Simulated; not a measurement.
```
CELL_PARAMETERS angstrom
     10.23095     0.00085     0.23307
      0.73146     3.79800    -0.02586
      4.14257     1.46907    28.98596
ATOMIC_POSITIONS crystal
  Si 0.04379 0.40049 0.03860
  Si 0.80528 0.43778 0.03130
  Si 0.39080 0.77489 0.02821
  Si 0.04931 0.51006 0.11585
  Si 0.72590 0.21088 0.10861
  Si 0.38562 0.83768 0.10891
  Si 0.81549 0.64370 0.14061
  Si 0.48923 0.27707 0.13503
  Si 0.15353 0.94611 0.13980
  Si 0.78236 0.60422 0.22226
  Si 0.45160 0.25099 0.21847
  Si 0.11568 0.91915 0.22124
  Si 0.54849 0.68863 0.24732
  Si 0.21612 0.35595 0.24706
  Si 0.88174 0.03776 0.24953
  Si 0.51348 0.66160 0.32943
  Si 0.17707 0.33767 0.32884
  Si 0.84486 0.00904 0.33180
  Si 0.27913 0.77378 0.35358
  Si 0.94296 0.44586 0.35977
  Si 0.61020 0.09730 0.35828
  Si 0.24287 0.74657 0.43410
  Si 0.90570 0.42269 0.44302
  Si 0.57476 0.06587 0.44103
  Si 0.01219 0.86098 0.46672
  Si 0.66889 0.49995 0.47085
  Si 0.33867 0.18336 0.46250
  Si 0.07889 0.84083 0.54068
  Si 0.60482 0.40144 0.55293
  Si 0.22617 0.28249 0.53883
  Al 0.13593 0.51660 0.68548
  Al 0.34081 0.92832 0.68013
  Al 0.53465 0.33716 0.68253
  Al 0.73046 0.73654 0.68289
  Al 0.93003 0.12402 0.68654
  Al 0.16315 0.03145 0.61957
  Al 0.36580 0.45046 0.60228
  Al 0.56791 0.87406 0.60938
  Al 0.76901 0.26428 0.61093
  Al 0.95915 0.65260 0.61665
  Al 0.07181 0.48643 0.82480
  Al 0.27149 0.89002 0.82816
  Al 0.46999 0.29285 0.82720
  Al 0.66704 0.68971 0.82776
  Al 0.86886 0.08743 0.82593
  Al 0.10306 0.00488 0.75538
  Al 0.30314 0.40994 0.75419
  Al 0.50150 0.81327 0.75430
  Al 0.69986 0.20912 0.75596
  Al 0.90081 0.60778 0.75589
  Al 0.00950 0.45013 0.95759
  Al 0.17541 0.86502 0.99098
  Al 0.39871 0.28192 0.97196
  Al 0.61033 0.64292 0.97467
  Al 0.80998 0.02171 0.96867
  Al 0.04413 0.96651 0.89416
  Al 0.24359 0.36601 0.90142
  Al 0.43989 0.77406 0.89922
  Al 0.63476 0.16739 0.90295
  Al 0.83459 0.56226 0.89506
```

The first 30 atoms are the substrate (Si), the rest the film (Al).

The numbers are results of PBE (plane waves to 420 eV, PAW), not measurements. No spin–orbit coupling; the runs are not spin-polarised; PBE gaps are too small against experiment. Its k-point mesh 3×7×1, Fermi–Dirac width 0.05 eV.

Problem. Describe the bonding at the interfaces and give the barriers.

Solution. A periodic stack without vacuum, fcc Al (0 0 1) on silicon (1 1 1) (film strained to the substrate, started from cuts of the bulks and a machine-learned relaxation): substrate slab Si30, film Al30, surface cells [[-2, 3], [-1, 0]] and [[5, 3], [0, 1]], film strained by -4.3 and -0.6 %, outermost planes Si/Si and Al/Al as cut, which need not be the usual terminations and can put a slab off its formula.
- interface area = 38.9 Å²
- period = 28.90 Å
- gaps between the outermost planes at the two interfaces = 1.43 and 1.08 Å
- Al–Si contacts across the interfaces within 1.22 times the sum of covalent radii = 19, mean 2.60 Å
- hole barrier (PBE) = 0.33 eV
- electron barrier (PBE) = 0.28 eV
